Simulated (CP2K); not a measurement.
Input and output of a self-consistent single point for NiAl (Pm-3m, 2 atoms in the cell) (CP2K).

Level of theory: PBE, GPW, DZVP-MOLOPT-SR-GTH basis, GTH-PBE potentials (GTH_POTENTIALS) run with CP2K.

The change in words: lattice scaled by 0.98. Reference geometry:
```xyz
2
Lattice="2.8900 0.0000 0.0000 0.0000 2.8900 0.0000 0.0000 0.0000 2.8900" Properties=species:S:1:pos:R:3 pbc="T T T"
Al     1.4450     1.4450     1.4450
Ni     0.0000     0.0000     0.0000
```

Reference input (self-consistent single point, DFT PBE, GPW, DZVP-MOLOPT-SR-GTH basis, GTH-PBE potentials (GTH_POTENTIALS)): CUTOFF = 600 Ry; REL_CUTOFF = 60 Ry; SMEAR/METHOD = FERMI_DIRAC; ELECTRONIC_TEMPERATURE = 1160.45 K; KPOINTS/SCHEME = MONKHORST-PACK 9 9 9; XC_FUNCTIONAL = PBE; Al/BASIS_SET = DZVP-MOLOPT-SR-GTH-q3; Al/POTENTIAL = GTH-PBE-q3; Ni/BASIS_SET = DZVP-MOLOPT-SR-GTH-q18; Ni/POTENTIAL = GTH-PBE-q18; METHOD = GPW; EPS_DEFAULT = 1e-10. This run's input differs from it in these lines:

```diff
@@ -63,3 +63,3 @@
     &CELL
-      ABC 2.89000000 2.89000000 2.89000000
+      ABC 2.83220000 2.83220000 2.83220000
       ALPHA_BETA_GAMMA 90.00000000 90.00000000 90.00000000
```

The program printed (abridged):

```
 SCF WAVEFUNCTION OPTIMIZATION

  Step     Update method      Time    Convergence         Total energy    Change
     1 NoMix/Diag. 0.30E+00      -     1.59796312      -172.0641481303 -1.72E+02
     2 Broy./Diag. 0.30E+00      -     0.16417046      -167.9497601374  4.11E+00
     3 Broy./Diag. 0.30E+00      -     0.01605370      -171.8795656013 -3.93E+00
     4 Broy./Diag. 0.30E+00      -     0.03530140      -171.3311666445  5.48E-01
     5 Broy./Diag. 0.30E+00      -     0.00499719      -171.4896956639 -1.59E-01
     6 Broy./Diag. 0.30E+00      -     0.00343459      -171.3814215011  1.08E-01
   [... 3 lines left out ...]
    10 Broy./Diag. 0.30E+00      -     0.00001015      -171.4258644787  1.27E-03
    11 Broy./Diag. 0.30E+00      -     0.00000331      -171.4260201781 -1.56E-04
    12 Broy./Diag. 0.30E+00      -     0.00000416      -171.4259596931  6.05E-05
    13 Broy./Diag. 0.30E+00      -     0.00000012      -171.4259714062 -1.17E-05
  *** SCF run converged in    13 steps ***

  Overlap energy of the core charge distribution:               0.00000000000004
  Self energy of the core charge distribution:               -266.78107450615340
  Core Hamiltonian energy:                                     74.46614055086883
  Hartree energy:                                              38.74546785981624
  Exchange-correlation energy:                                -17.85549807491946
  Electronic entropic energy:                                  -0.00100723549890
  Fermi energy:                                                 0.43086614317141

  Total energy:                                              -171.42597140616186
  Total energy (extrapolated to T->0):                       -171.42546778841242

   [... lines left out ...]

 STRESS| Analytical stress tensor [bar]
 STRESS|                        x                   y                   z
 STRESS|      x        1.16763392405E+05   6.39504149364E-03   6.39503665569E-03
 STRESS|      y        6.39504149364E-03   1.16766626057E+05   6.39503655074E-03
 STRESS|      z        6.39503665569E-03   6.39503655074E-03   1.16766260300E+05
 STRESS| 1/3 Trace                                             1.16765426254E+05
```

The run converged in 13 iterations. Against the reference run the free energy rises by 26.1 meV/atom and the pressure goes from 0.67 to 11.68 GPa.

The starting cell has typed, rounded lattice constants, without a prior relaxation at this level. For this run, on top of that: lattice scaled by 0.98. Spin polarisation is off. Values carry the incompleteness of an atom-centred basis. With a pressure of about 12 GPa the cell is away from its equilibrium volume at this level.

Cost on one core of a shared machine: roughly 30 s.
